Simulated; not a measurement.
Model: Si(111) 1x1 surface, 6 top atoms, 3 bilayers, bottom bilayer H-capped and fixed, every top atom capped by Cl; cell 11.5 x 6.6 Å; about 7 Å thick over the host's atoms, 18 atoms held. Computed with PBE-D3(BJ) (plane waves to 420 eV, PAW). Sampling: 1x2x1 k points. Some slab states were started with spin and the others were run without it. Results hold for this slab, coverage and mesh. All energies are electronic energies at 0 K, without vibrations. Each state was relaxed from one prepared geometry.

One H a cell is brought to Si(111):Cl. Relaxed result near the molecule:

| atom | x (Å) | y (Å) | z (Å) |
|---|---|---|---|
| Si(17) | 5.652 | 3.321 | 9.504 |
| Si(18) | 5.744 | 1.090 | 8.775 |
| Cl(31) | 5.558 | 3.404 | 11.574 |
| Si(32) | 7.657 | -0.049 | 9.522 |
| Si(33) | 8.967 | 2.970 | 9.975 |
| Si(34) | 9.581 | 1.075 | 8.765 |
| Si(35) | 7.590 | 4.416 | 8.737 |
| Cl(46) | 7.671 | -0.210 | 11.594 |
| Cl(47) | 10.116 | 3.647 | 11.560 |
| H(a0) | 7.844 | 2.343 | 10.751 |

Q: What is the energy change on arrival against the free H and the slab before, and how much of it is dispersion?

A: -0.87 eV (negative: bound); the D3 term gives -0.15 eV of it, the free H being spin-polarised. Bonds to the surface: Si(33)-H(a0) 1.50 Å. A bond of the molecule or of the site has already stretched, broken or formed on arrival.
